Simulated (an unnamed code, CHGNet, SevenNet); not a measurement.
# Equilibrium lattice constant a of ZrSiTe (P4/nmm, No. 129) at several levels of theory

No measured value is used here.

| level (code) | value (Å) |
|---|---|
| CHGNet 0.3.0 | 3.657 |
| SevenNet-0 | 3.692 |
| SevenNet-l3i5 | 3.688 |
| LDA (unnamed code) | … |
| PBE (unnamed code) | … |
| PBEsol (unnamed code) | 3.691 |
| PBE-D3(BJ) (unnamed code) | 3.693 |

### Question
Complete the blanks.

### Answer

- LDA (unnamed code), value (Å): 3.674
- PBE (unnamed code), value (Å): 3.685

CHGNet 0.3.0, SevenNet-l3i5: the layers are the same but lie further apart than in any of the first-principles cells (c is 10.76 and 10.51 Å, against 10.28 Å under PBE and 9.11 Å under PBE-D3(BJ)). LDA: LDA has no dispersion term either, though it tends to give short spacings of layers, chains or molecules. PBE: for a layered or molecular solid the relaxed cell lies over 5 % above the published volume, where the minimum can be shallow. PBE, PBEsol: the cell comes from a level without a dispersion term, which matters for the spacing of layers, chains or molecules. The unnamed code's density-functional and Hartree–Fock values are scalar-relativistic unless marked +SOC, with PAW data made under PBE.

Machine-learned potentials (CHGNet 0.3.0, SevenNet-0, SevenNet-l3i5) are trained on DFT data: a solid inside that data is no test of them.
